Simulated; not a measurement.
Take CsPbBr$_{3}$ in the cubic perovskite structure (space group Pm-3m, No. 221; a = 5.8721 Å) as the base. Axes: x, y, z lie along the cube axes.

Level of theory: PBEsol, PAW, cutoff 420 eV, no spin-orbit coupling.

It is then changed as follows: uniaxial strain ε_xx = +4.18 %, all other strain components held at zero, atoms relaxed at fixed cell.

Task: Predict the stress tensor and what it implies for the stiffness.

Result: Stress of the strained cell less that of the base (GPa, compression positive):
```
  -1.68    0.00    0.00
   0.00   -0.24    0.00
   0.00    0.00   -0.24
```

Then −Δσ_ii/ε with ε = 0.0418 gives secant stiffness values (nonlinear terms included at this strain): C11 ≈ 40 GPa.

As a check, the harmonic strain energy −½ V₀ Δσ:ε is 8.9 meV/atom; the computed energy rise is 9.7 meV/atom.

No phonon test of stability was made. Many cubic perovskites are stable only at high temperature; tilts and polar distortions were not tested. This is not the structure that CsPbBr3 has at room temperature and ambient pressure.
